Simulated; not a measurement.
For zinc-blende TlCl (model structure), PBEsol (plane waves, PAW) gives:

| Property | Result |
|---|---|
| lattice parameter a | 7.030 Å |
| formation enthalpy | -0.866 eV/atom |

Q: What does HSE06 (plane waves, PAW) give for the same quantities?

A: 
- lattice constant a: 7.196 Å (increases by 2.4 %)
- formation enthalpy: -1.001 eV/atom (moves by -0.135 eV/atom)

Changes are worked out from the printed values.

Unless a cell is named, each level is at its own relaxed cell (PBEsol 43.43, HSE06 46.59 Å³/atom).

Levels without +SOC leave out spin–orbit coupling, which shifts energies and cells of such heavy elements.

Caveats: exact exchange on metals is sensitive to the k mesh and can open a false gap (HSE06). The program's density-functional and Hartree–Fock values are scalar-relativistic unless marked +SOC, with PAW data made under PBE.

A model structure was made by putting elements into a prototype or built by hand; it is no filed structure, need not be a known phase, and can be a saddle point held by its symmetry.
